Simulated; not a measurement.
Base system: NiO in the rock salt structure (space group Fm-3m, No. 225; ferromagnetic).

```cif
data_NiO
_chemical_formula_sum 'O1 Ni1'
_space_group_name_H-M_alt 'P 1'
_space_group_IT_number 1
_cell_length_a 2.98209
_cell_length_b 2.98209
_cell_length_c 2.98209
_cell_angle_alpha 60.000
_cell_angle_beta 60.000
_cell_angle_gamma 60.000
loop_
_space_group_symop_operation_xyz
  'x, y, z'
loop_
_atom_site_label
_atom_site_type_symbol
_atom_site_fract_x
_atom_site_fract_y
_atom_site_fract_z
_atom_site_occupancy
O1 O 0.00000 0.00000 0.00000 1
Ni1 Ni 0.50000 0.50000 0.50000 1
```

Computed with PBE, scalar-relativistic without spin-orbit coupling, earlier PAW set.

One change was made to it. Results:

| quantity | base | after |
|---|---|---|
| magnetic state | ferromagnetic | ferromagnetic |
| lattice parameter a | 421.7 pm | 431.0 pm |
| largest site moment | 1.46 μB | 3.45 μB |

Task: Which change produced these results?
(A) Ni → Fe
(B) Ni → H
(C) O → C

Result: A, Ni → Fe. For comparison, the lattice parameter a in the other runs: Ni → H gives 348.1 pm; O → C gives 406.8 pm.

Stability against distortions was not tested. As relaxed here, HO and NiC are hypothetical phases, not in the database extracts checked. Starting moments died away, wholly or in part, for O → C; another magnetic solution may exist. No Hubbard U is applied and the magnetic state is the run's own (FeO ferromagnetic; NiO ferromagnetic); small cells can't hold the antiferromagnetic order that many such compounds have, so gaps and moments can be off. Spin-polarised in the final run: FeO, base and HO; the other runs are not. In its common phase, real FeO is an antiferromagnetic insulator at low temperature. In its common phase, real NiO is an antiferromagnetic insulator at low temperature.
